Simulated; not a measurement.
BaMg₂P₂ (P-3m1, No. 164, 5 atoms in the cell; start mp-8278)

Calculation: PBEsol+SOC (plane waves, PAW).

Run with plane-wave cutoff 520 eV, 12×12×6 k mesh (along the axes of the cell as run), Fermi–Dirac smearing 0.01 eV, PAW data made under PBE.

Cell (relaxed with PBEsol):

```yaml
crystal:
  lattice:
    - [4.34227, 0.00000, 0.00000]
    - [-2.17114, 3.76052, 0.00000]
    - [0.00000, 0.00000, 7.50119]
  atoms:
    - { symbol: Ba, position: [0.00000, 0.00000, 0.00000] }
    - { symbol: Mg, position: [0.66667, 0.33333, 0.37600] }
    - { symbol: Mg, position: [0.33333, 0.66667, 0.62400] }
    - { symbol: P, position: [0.66667, 0.33333, 0.72647] }
    - { symbol: P, position: [0.33333, 0.66667, 0.27353] }
```

```json
{
  "band_gap": "1.07 eV (indirect)",
  "smallest_direct_gap_on_the_k_points_sampled": "1.66 eV",
  "direct gap at Γ": "1.95 eV"
}
```

A start named mp-… is a Materials Project structure, which need not be a measured phase.
